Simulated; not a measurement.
**fluorite-type NiSi2 (0 0 1) on tetragonal PbTiO3 (0 0 1) (film strained to the substrate, started from cuts of the bulks and a machine-learned relaxation; slabs Pb3Ti3O9 and Ni4Si8, which can lie off the formulas)**

A periodic stack without vacuum, fluorite-type NiSi2 (0 0 1) on tetragonal PbTiO3 (0 0 1) (film strained to the substrate, started from cuts of the bulks and a machine-learned relaxation; slabs Pb3Ti3O9 and Ni4Si8, which can lie off the formulas): substrate slab Pb3Ti3O9, film Ni4Si8, surface cells [[0, 1], [-1, 0]] and [[1, 0], [1, 1]], film strained by -0.3 and -0.3 %, outermost planes Ti/O and Si/Ni as cut, which need not be the usual terminations and can put a slab off its formula.

The start was prepared with a machine-learned potential, and the result is one local minimum, with the in-plane cell held and forces under 0.04 eV/Å; the film can end far from its bulk form.

Level of theory: PBE (plane waves to 420 eV, PAW). No spin–orbit coupling; the runs are not spin-polarised. Its k-point mesh 8×8×1, Fermi–Dirac width 0.05 eV.

| Property | Value |
|---|---|
| interface area | 14.7 Å² |
| period | 26.18 Å |
| heights between the nearest atoms of the two slabs at the two interfaces | 1.54 and 2.28 Å |
| Ni–Ti contacts across the interfaces within 1.22 times the sum of covalent radii | 1, mean 2.41 Å |
| Pb–Si contacts across the interfaces within 1.22 times the sum of covalent radii | 1, mean 3.09 Å |
| O–Si contacts across the interfaces within 1.22 times the sum of covalent radii | 1, mean 1.63 Å |

```yaml
crystal:
  lattice:
    - [3.83867, -0.00026, 0.04762]
    - [-0.00023, 3.83876, 0.03958]
    - [0.32519, 1.86996, 26.20640]
  atoms:
    - { symbol: Pb, position: [0.98391, 0.93153, 0.12103] }
    - { symbol: Ti, position: [0.49522, 0.47408, 0.04072] }
    - { symbol: O, position: [0.48452, 0.41752, 0.15642] }
    - { symbol: O, position: [0.50058, 0.97093, 0.05990] }
    - { symbol: O, position: [0.99986, 0.47165, 0.05996] }
    - { symbol: Pb, position: [0.95800, 0.83392, 0.30369] }
    - { symbol: Ti, position: [0.47186, 0.37895, 0.22311] }
    - { symbol: O, position: [0.45221, 0.31322, 0.33792] }
    - { symbol: O, position: [0.46841, 0.86744, 0.24297] }
    - { symbol: O, position: [0.96837, 0.36728, 0.24298] }
    - { symbol: Pb, position: [0.92687, 0.74168, 0.48659] }
    - { symbol: Ti, position: [0.44085, 0.27488, 0.40456] }
    - { symbol: O, position: [0.41962, 0.12909, 0.52890] }
    - { symbol: O, position: [0.43734, 0.75835, 0.42481] }
    - { symbol: O, position: [0.93730, 0.25376, 0.42536] }
    - { symbol: Ni, position: [0.38021, 0.47011, 0.75331] }
    - { symbol: Ni, position: [0.89751, 0.04180, 0.65063] }
    - { symbol: Ni, position: [0.36607, 0.37646, 0.95367] }
    - { symbol: Ni, position: [0.85834, 0.90715, 0.85534] }
    - { symbol: Si, position: [0.88865, 0.51160, 0.70159] }
    - { symbol: Si, position: [0.38876, 0.99838, 0.70154] }
    - { symbol: Si, position: [0.40945, 0.23519, 0.58786] }
    - { symbol: Si, position: [0.90706, 0.58219, 0.60381] }
    - { symbol: Si, position: [0.86736, 0.38100, 0.90932] }
    - { symbol: Si, position: [0.35337, 0.89501, 0.90901] }
    - { symbol: Si, position: [0.36753, 0.94128, 0.80485] }
    - { symbol: Si, position: [0.87078, 0.43586, 0.80537] }
```
